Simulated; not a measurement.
Start of a relaxation of tetragonal BaTiO3 (0 0 1) on cubic KMgF3 (0 0 1) (film strained to the substrate, started from cuts of the bulks and a machine-learned relaxation), prepared with a machine-learned potential:

```xyz
33
Lattice="4.0539 0.0000 -0.0110 0.0000 4.0539 -0.0246 1.2752 -0.5084 27.9919" Properties=species:S:1:pos:R:3 pbc="T T T"
Mg     3.8722    -0.2052     1.6136
F      1.8487    -0.1724     1.3566
F      3.9052     1.8223     1.3134
K      1.9094     1.8922     3.6289
Mg     3.9659    -0.0991     5.6529
F      1.9384    -0.0944     5.5721
F      3.9720     1.9270     5.5547
F      3.9289    -0.1427     3.5418
K      1.9512     1.9497     7.7327
Mg     3.9743    -0.0698     9.7172
F      1.9467    -0.0691     9.6796
F      3.9775     1.9570     9.6775
F      3.9729    -0.0820     7.6470
K      1.9397     1.9603    11.7617
Mg     3.9571    -0.0722    13.7864
F      1.9164    -0.0588    13.5303
F      3.9036     1.9628    13.9629
F      3.9565    -0.0627    11.7281
Ba     1.6552    -0.0888    17.9942
Ti     3.6069     1.8753    16.0971
O      3.7994     1.9150    17.9804
O      3.8248    -0.0419    15.8549
O      1.8371     1.9513    16.1035
Ba     1.7162    -0.0056    22.0976
Ti     3.6544     2.0280    20.0969
O      3.7629     1.9332    22.0116
O      3.7803    -0.1541    20.0272
O      1.7932     1.9067    20.0311
Ba     1.8157     0.0730    26.1561
Ti     3.8363     2.0862    24.1795
O      3.7652     1.9808    26.0442
O      3.7483    -0.0894    24.1239
O      1.7023     1.9708    24.1210
```

Computed with PBE (plane waves to 420 eV, PAW). No spin–orbit coupling; the runs are not spin-polarised. Its k-point mesh 6×6×1, Fermi–Dirac width 0.05 eV.

Held fixed: cell quantities a, b, gamma; free forces relaxed under 0.04 eV/Å.

Task: What does it relax into, and how much energy is released?

Result: The energy falls by 1.353 eV, and the end has space group P1.

```xyz
33
Lattice="4.0523 -0.0019 -0.1133 -0.0015 4.0520 -0.1257 0.5648 -1.2151 26.5818" Properties=species:S:1:pos:R:3 pbc="T T T"
Mg     3.2581    -0.7995     0.7937
F      1.2307    -0.7980     0.8672
F      3.2575     1.2252     0.7473
K      1.2901     1.2932     2.9172
Mg     3.3720    -0.6725     4.8848
F      1.3444    -0.6732     4.8982
F      3.3696     1.3520     4.7792
F      3.3132    -0.7379     2.8185
K      1.4041     1.4203     6.9555
Mg     3.4874    -0.5439     8.9487
F      1.4597    -0.5449     8.9489
F      3.4853     1.4805     8.8449
F      3.4289    -0.6093     6.8833
K      1.5207     1.5502    11.0131
Mg     3.6145    -0.4181    13.0121
F      1.5626    -0.4186    12.8195
F      3.5674     1.6205    13.1286
F      3.5436    -0.4828    10.9464
Ba     1.4597    -0.3056    17.2313
Ti     3.3444     1.6099    15.2783
O      3.5856     1.7016    17.1594
O      3.5478    -0.3171    15.1051
O      1.5855     1.6897    15.3337
Ba     1.6121    -0.1389    21.2905
Ti     3.4907     1.8823    19.2235
O      3.6519     1.8133    21.1717
O      3.6217    -0.3210    19.2384
O      1.6423     1.7532    19.2405
Ba     1.7633    -0.0242    25.2688
Ti     3.7911     2.0027    23.2400
O      3.7413     1.9491    25.1615
O      3.6804    -0.1799    23.2702
O      1.6193     1.8883    23.2671
```
